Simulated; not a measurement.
Spacing of the highest filled and lowest empty level at the zone centre in eight small model glasses of hand-chosen composition and density, fast-quenched (anions pushed apart in CHGNet runs), each at its PBE geometry (B60O90: PBE-D3(BJ)), by PBE and by r2SCAN (plane waves, PAW). The cells are the first eight to finish that show no moments and no lower geometry on charging where those were tested, and have a gap at both levels; defect levels can set the spacings. The six cells without carbon balance their formal charges; the two with carbon don't if it is counted as carbide.

| cell | quench by | pressure (GPa) | levels at the gap | PBE (eV) | experiment, tabulated (eV) |
|---|---|---|---|---|---|
| In9Ga9Zn9O36 | CHGNet | -0.4 | localised at the filled edge | 0.66 | - |
| Si22O39F10 | CHGNet | 0.0 | localised at the filled edge | 5.55 | - |
| Ti4Zr4Hf4Nb4Ta4O44 | CHGNet | 0.0 | localised at the filled edge | 2.80 | - |
| In9Ga9Zn9O38Ti | CHGNet | 1.4 | localised at the filled edge | 1.07 | - |
| Si24O24C12N12 | CHGNet | 0.0 | spread | 0.91 | - |
| Si24O45N2 | CHGNet | 0.0 | localised at the filled edge | 2.96 | - |
| B60O90 | CHGNet | 0.0 | localised at the filled edge | 5.97 | - |
| Si16C24N16 | CHGNet | 0.0 | spread | 0.41 | - |

Task: What does r2SCAN give, and how does it move these values against PBE?

Result: In9Ga9Zn9O36 1.11, Si22O39F10 6.29, Ti4Zr4Hf4Nb4Ta4O44 3.16, In9Ga9Zn9O38Ti 1.55, Si24O24C12N12 1.06, Si24O45N2 3.52, B60O90 6.58, Si16C24N16 0.47 eV. It raises them by +0.06 to +0.74 eV, +0.43 eV on average. A straight line through the eight gives r2SCAN = 1.08 × PBE +0.22 eV, with a scatter of 0.14 eV.
